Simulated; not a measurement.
The parent structure is LiCrO2 (space group R-3m, No. 166; a = 2.9266 Å, c = 14.2606 Å (hexagonal axes); ferromagnetic).

The values are results of PBEsol+U (U_eff on d states: Cr 3.70 eV) (PAW; 420 eV plane waves; no spin-orbit coupling), not measurements.

Before the change:

The volume per atom comes out as 8.81 Å³ and the magnetic state is ferromagnetic. The largest site moment is 2.48 μB.

It is then changed as follows: the run starts spin-polarised, with the two Cr moments antiparallel, in an 8-atom cell (cell doubled with q = (0, 0, 1/2) in the reciprocal basis of the base), and the cell is relaxed again.

Starting cell:

```xyz
8
Lattice="2.9266 0.0000 0.0000 -1.4633 -0.8448 -4.7535 0.0000 5.0689 0.0000" Properties=species:S:1:pos:R:3 pbc="T T T"
Li     0.0000     0.0000     0.0000
Li     1.4633     2.5345     0.0000
Cr     0.0000     3.3793    -2.3768
Cr     1.4633     0.8448    -2.3768
O      1.4633     4.2241    -1.3080
O      0.0000     1.6896    -1.3080
O      1.4633     2.5345    -3.4456
O      0.0000     0.0000    -3.4456
```

**Question.** What happens to the energy relative to the base?

**Answer.** The energy drops by 7 meV/atom.

**Question.** What happens to the volume per atom?

**Answer.** The volume per atom shrinks by 0.07 Å³ to 8.74 Å³.

**Question.** What does the calculation give for the magnetic state after the change?

**Answer.** The magnetic state goes from ferromagnetic to antiferromagnetic (moments cancel).

**Question.** Predict the new gap character.

**Answer.** The gap (in this cell's own zone, which can be folded) is direct or indirect by a hair: the highest filled level is at M₂ and the lowest empty one at another point of the k-mesh, but the direct gap at M₂ is larger by less than 1 meV, too little to tell the two apart.

**Question.** What does the calculation give for the largest site moment after the change?

**Answer.** The largest site moment stays essentially unchanged (2.43 μB, against 2.48 μB before the change).

Other magnetic orders, which the real material may have, were not ruled out. Stability against distortions was not tested. Where the two band edges lie in opposite spin channels, the gap is a spin-flip gap. The U values are a database's picks, fitted on other projectors than the ortho-atomic ones used here. k-point labels follow each cell's own Brillouin zone.
